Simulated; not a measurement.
## What uniaxial strain ε_zz = +3.00 % does to BAs

Start from BAs in the zinc blende structure (space group F-43m, No. 216; a = 4.8093 Å). Axes: x, y, z lie along the cube axes.

It is then changed as follows: uniaxial strain ε_zz = +3.00 %, all other strain components held at zero; the atoms relax in the strained cell.

All numbers come from PBE (PAW, no spin-orbit coupling). Settings: 12×12×12 k-points, 0.05 eV Fermi–Dirac smearing.

- Volume per atom = 14.32 Å³ (base 13.90 Å³)
- Shortest interatomic distance = 2.104 Å (base 2.082 Å)
- Energy relative to the base (free energy F) = +10 meV/atom
- Band gap = 1.02 eV (base 1.21 eV)
- Gap character = indirect, Γ → Γ–X (82 % along)
- Smallest direct gap = 3.07 eV (base 3.26 eV)
- Electron mass = 1.1 mₑ along k, 0.22 mₑ across (off the special points) (base 1.1 mₑ along k, 0.22 mₑ across (off the special points))
- Valence-band top at Γ (three highest levels, from the VBM) = 0.00, 0.00, -0.29 eV (base 0.00, 0.00, 0.00 eV)
- Valley order (the lowest conduction-band minima on the path, energy above the VBM, named in the base's zone) = a point along [010], about 1.1 Å⁻¹ from Γ 1.02 eV; a point along [001], about 1.1 Å⁻¹ from Γ 1.39 eV; L along [111] 2.27 eV (base a point along ⟨100⟩, about 1.1 Å⁻¹ from Γ 1.21 eV; L along ⟨111⟩ 2.57 eV)
- Stress (xx, yy, zz, yz, xz, xy; compression positive) = (-1.62, -1.62, -7.71, 0.00, 0.00, 0.00) GPa

Effective masses come from finite differences of ±0.01 Å⁻¹. Along k means along the line from Γ to the band edge. Stability against distortions was not tested. k-point labels follow each cell's own Brillouin zone.
